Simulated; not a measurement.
## CoP₂ (space group P2_1/c, No. 14; non-magnetic; a cell from a computed database, its experimental status unchecked)

```
CELL_PARAMETERS angstrom
      5.47495     0.00000     0.00000
      0.00000     5.48391     0.00000
     -2.30822     0.00000     5.05223
ATOMIC_POSITIONS crystal
  Co 0.27224 0.49897 0.78989
  Co 0.72776 0.50103 0.21011
  Co 0.72776 0.99897 0.71011
  Co 0.27224 0.00103 0.28989
  P  0.15712 0.87162 0.87061
  P  0.84288 0.12838 0.12939
  P  0.84288 0.37162 0.62939
  P  0.15712 0.62838 0.37061
  P  0.33954 0.37026 0.18324
  P  0.66046 0.62974 0.81676
  P  0.66046 0.87026 0.31676
  P  0.33954 0.12974 0.68324
```

Calculations: PBEsol (plane waves to 420 eV, PAW, scalar-relativistic without spin-orbit coupling). Settings: 6×5×5 k-points, 0.05 eV Fermi–Dirac smearing.

| Quantity | Result |
|---|---|
| Volume per atom | 12.64 Å³ |
| Density | 5.29 g/cm³ |
| Band gap | 0.52 eV, direct at Y₂ |
| Total energy | -2191.698 eV/atom (σ→0; compares only within this code and set-up) |

Stability against distortions was not tested. Seeded moments were not kept for the base. The final runs are not spin-polarised.

The program is a code for electronic structure.
